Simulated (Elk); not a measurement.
Worked example: self-consistent single point of Os₃W (P6_3/mmc, 8 atoms in the cell) in Elk.

Method: PBEsol, all-electron FP-LAPW, Elk's shipped species files, default APW+lo basis run with Elk.

The change in words: lattice scaled by 0.98. Reference geometry:
```yaml
crystal:
  lattice:
    - [5.52853, 0.00000, 0.00000]
    - [-2.76426, 4.78785, 0.00000]
    - [0.00000, 0.00000, 4.39709]
  atoms:
    - { symbol: Os, position: [0.16637, 0.33274, 0.25000] }
    - { symbol: Os, position: [0.83363, 0.66726, 0.75000] }
    - { symbol: Os, position: [0.83363, 0.16637, 0.75000] }
    - { symbol: Os, position: [0.16637, 0.83363, 0.25000] }
    - { symbol: Os, position: [0.66726, 0.83363, 0.25000] }
    - { symbol: Os, position: [0.33274, 0.16637, 0.75000] }
    - { symbol: W, position: [0.33333, 0.66667, 0.75000] }
    - { symbol: W, position: [0.66667, 0.33333, 0.25000] }
```

Reference input (self-consistent single point, DFT, PBEsol, all-electron FP-LAPW, Elk's shipped species files, default APW+lo basis): xctype = 22; swidth = 0.00367493 Ha; ngridk = 4 4 5; rmtscf = 0.86; maxscl = 100. This run's input differs from it in these lines:

```diff
@@ -16,5 +16,5 @@
 avec
-   10.4474071075    0.0000001077    0.0000000000
-   -5.2237036470    9.0477199049    0.0000000000
-    0.0000000000    0.0000000000    8.3092958453
+   10.2384585219    0.0000005055    0.0000000000
+   -5.1192296987    8.8667649228    0.0000000000
+    0.0000000000    0.0000000000    8.1431095505
```

The program printed (abridged):

```
│ Self-consistent loop started │
│ Loop number : 1 │
 total energy                :     -135981.499690
│ Loop number : 2 │
 total energy                :     -135983.445792
RMS change in Kohn-Sham potential (target) :   0.1844320207     (  0.1000000000E-05)
Absolute change in total energy (target)   :    1.946101958     (  0.1000000000E-03)
│ Loop number : 3 │
 total energy                :     -135987.152215
RMS change in Kohn-Sham potential (target) :   0.1708132069     (  0.1000000000E-05)
Absolute change in total energy (target)   :    4.192948715     (  0.1000000000E-03)
│ Loop number : 4 │
   [... lines left out ...]
Absolute change in total energy (target)   :   0.2634795790E-02 (  0.1000000000E-03)
│ Loop number : 15 │
 total energy                :     -135985.487688
RMS change in Kohn-Sham potential (target) :   0.3370093658E-05 (  0.1000000000E-05)
Absolute change in total energy (target)   :   0.7324297039E-03 (  0.1000000000E-03)
│ Loop number : 16 │
 total energy                :     -135985.487956
RMS change in Kohn-Sham potential (target) :   0.6601209888E-06 (  0.1000000000E-05)
Absolute change in total energy (target)   :   0.8487849846E-04 (  0.1000000000E-03)
Convergence targets achieved

│ Loop number : 17 │

Energies :
 Fermi                       :     0.585191441845
 total energy                :     -135985.487984

Density of states at Fermi energy :    170.1974375
 (states/Hartree/unit cell)

Estimated indirect band gap :   0.8042202045E-03
 from k-point     16 to k-point     13
Estimated direct band gap   :   0.6556259370E-02
 at k-point     16

Charges :
 core                        :    368.0000000
 valence                     :    236.0000000
 interstitial                :    15.05427314
 muffin-tins (core leakage)
  species :    1 (Os)
   atom    1                 :    74.19945741     (  0.6160737485E-06)
   atom    2                 :    74.19705764     (  0.6160944181E-06)
   atom    3                 :    74.19945741     (  0.6160944181E-06)
   [... lines left out ...]
  species :    2 (W)
   atom    1                 :    71.87689097     (  0.2130982921E-05)
   atom    2                 :    71.87689097     (  0.2130982921E-05)
 total in muffin-tins        :    588.9457269
 total calculated charge     :    603.9862987
 total charge                :    604.0000000
 error                       :   0.1370134090E-01

│ Self-consistent loop stopped │
```

The run converged in 17 iterations. The count includes the last loop, which Elk runs after its targets are met. Against the reference run the free energy rises by 47.5 meV/atom.

The starting cell comes from a database of computed structures (which also holds hypothetical and non-ambient phases and stackings), without a prior relaxation at this level. For this run, on top of that: lattice scaled by 0.98. Spin-orbit coupling is off. Spin polarisation is off. Values depend on the basis (sphere radii, cutoffs, local orbitals), which need not be converged. The log's line on a gap gives a spacing of levels on this mesh, which the program prints for metals too.
